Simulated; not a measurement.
For Hg (R-3m, No. 166), PBEsol-D3(BJ) (PAW) gives:

| Property | Result |
|---|---|
| lattice constant a | 3.326 Å |
| lattice parameter c | 6.842 Å |
| cohesive energy | 1.01 eV/atom |

Q: What does PBE0 (PAW) give for the same quantities?

A: 
- lattice constant a: 3.662 Å (grows by 10 %)
- lattice parameter c: 6.823 Å (drops by 0.3 %)
- cohesive energy: 0.18 eV/atom (falls by 0.83 eV/atom)

Changes are worked out from the printed values.

Unless a cell is named, each level is at its own relaxed cell (PBEsol-D3(BJ) 21.85, PBE0 26.42 Å³/atom).

Levels without +SOC leave out spin–orbit coupling, which shifts energies and cells of such heavy elements.

Caveats: the relaxation could not lower the start's symmetry, so the cell can be a saddle point above a distorted one (PBEsol-D3(BJ), PBE0). The program's density-functional and Hartree–Fock values are scalar-relativistic unless marked +SOC, with PAW data made under PBE.
